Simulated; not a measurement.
Consider a 32-atom cell of (Al,Y)N started in the wurtzite structure, site fractions Al 0.938, Y 0.062, short-range order -0.07 in the first shell of the mixed sites (0 is random, a negative value favours unlike neighbours), space group P3m1 at the end, an ordered arrangement that its symmetry holds. Its start:

```xyz
32
Lattice="6.3482 0.0000 0.0000 -3.1741 5.4977 0.0000 0.0000 0.0000 10.1346" Properties=species:S:1:pos:R:3 pbc="T T T"
Al    -0.0138     1.8246    -0.0068
Al     0.0309     1.8504     5.0206
Al    -1.5871     4.5814    -0.0078
Y     -1.5871     4.5814     5.0721
Al     3.1879     1.8246    -0.0068
Al     3.1432     1.8504     5.0206
Al     1.5871     4.5973    -0.0068
Al     1.5871     4.5458     5.0206
Al     1.5871     0.9528     2.4575
Al     1.5871     0.9367     7.6772
Al     0.0316     3.6469     2.4575
Al     0.0177     3.6549     7.6772
Al     4.7612     0.9163     2.5203
Al     4.7612     0.9163     7.5658
Al     3.1425     3.6469     2.4575
Al     3.1564     3.6549     7.6772
N     -0.0222     1.8197     1.8796
N      0.0105     1.8386     6.9837
N     -1.5871     4.5814     1.9405
N     -1.5871     4.5814     7.2994
N      3.1963     1.8197     1.8796
N      3.1636     1.8386     6.9837
N      1.5871     4.6071     1.8796
N      1.5871     4.5693     6.9837
N      1.5871     1.0894     4.3306
N      1.5871     0.9344     9.5779
N      0.1499     3.5786     4.3306
N      0.0157     3.6561     9.5779
N      4.7612     0.9163     4.4656
N      4.7612     0.9163     9.4830
N      3.0242     3.5786     4.3306
N      3.1584     3.6561     9.5779
```

Method: PBE (plane waves to 420 eV, PAW). No spin–orbit coupling; PBE gaps are too small against experiment. Its k-point mesh 4×4×2, Fermi–Dirac width 0.01 eV.

Task: Predict the alloy's volume, bond lengths and gap.

Result: volume per atom: 11.07 Å³
Al–N bonds: 1.918 Å on average, from 1.866 to 1.965 (60)
N–Y contacts: 2.355 Å on average, from 2.134 to 3.158 (5); the longest, along c, is no bond, so the average overstates the length of the four bonds
structure type: still a distorted wurtzite, with four close N neighbours around each Al and Y
PBE gap over the mesh and listed points off it: 3.43 eV
